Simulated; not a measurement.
Consider ZrN in the rock salt structure (space group Fm-3m, No. 225; a = 4.596 Å; relaxed with 0.1 eV smearing).

Now apply this change: every lattice vector is shortened by 0.51 %; the atoms relax in the strained cell.

Levels (PAW, earlier PAW set): PBE (420 eV, no spin-orbit coupling); r2SCAN (500 eV, no spin-orbit coupling).

The geometry is relaxed with PBE.

| Item | Result |
|---|---|
| PBE pressure | 3.9 GPa |

Predict the pressure from r2SCAN.

The pressure decreases by 1.37 GPa, from 3.9 GPa to 2.6 GPa.

Single points use the geometry relaxed with PBE. Their cutoffs differ, which shifts pressures a little. Whether these cells are dynamically stable was not tested. The final runs are not spin-polarised. An odd electron count without spin: ZrN.
